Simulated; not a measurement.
Consider a (110) superlattice of 2 layers of AlSb and 10 of MgTe (both in the zinc blende type), in-plane lattice that of AlSb; the cell holds Al2Sb2Mg10Te10 (MgTe held in this type, which need not be the stable form); the substrate's cell, relaxed on its own mesh, departs from cubic by 0.1 %.

Calculation: PBE (plane waves to 420 eV, PAW). Spin–orbit coupling is left out; with elements this heavy it can move edges by tenths of an eV. Its k-point mesh 6×4×1, Fermi–Dirac width 0.01 eV.

Q: Predict its period and gap.

A: 
- period = 28.43 Å
- in-plane lattice vector = 4.404 Å
- PBE gap of the superlattice over the mesh and listed points off it = 1.60 eV
